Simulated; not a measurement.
Amorphous cells of Al, O (some with H): the gap between the highest filled and lowest empty level at the zone centre, by PBE and by a single point of r2SCAN on the same geometry (PBE, scalar-relativistic without spin-orbit coupling (plane waves to 420 eV, PAW); r2SCAN at 500 eV). The networks come from melt-quench runs on the CHGNet potential or by ab initio MD at compositions and starting densities chosen by hand, with anions pushed apart in the CHGNet dynamics, and DFT then relaxed them. The cells are small and were quenched far faster than real films, so single cells scatter. Defect or tail levels can set these gaps. The rows are the first to finish with both values and no moments.

| cell | PBE gap x (eV) | r2SCAN gap y (eV) |
|---|---|---|
| A (Al52O78, 2.97 g/cm3) | 2.85 | 3.47 |
| B (Al40O60, 3.12 g/cm3) | 3.23 | 3.88 |
| C (Al42O63, 3.17 g/cm3) | 3.28 | 3.91 |
| D (Al56O84, 3.06 g/cm3) | 3.34 | withheld |
| E (Al45O72H9, 3.06 g/cm3) | 3.51 | 4.16 |
| F (Al32O48, 2.86 g/cm3) | 3.52 | 4.16 |
| G (Al45O72H9, 3.27 g/cm3) | 3.74 | 4.42 |

Q: Fit a straight line through the 6 full rows and predict the withheld value for D (Al56O84, 3.06 g/cm3).

A: Means: x = 3.355, y = 4.000. Slope = Σ(Δx Δy) / Σ(Δx²) = 0.5023 / 0.4758 = 1.06; the r.m.s. residual is 0.011. Prediction: 4.000 + 1.06 × (3.34 − 3.355) = 3.98. The run gave 3.96, 0.02 below the line.
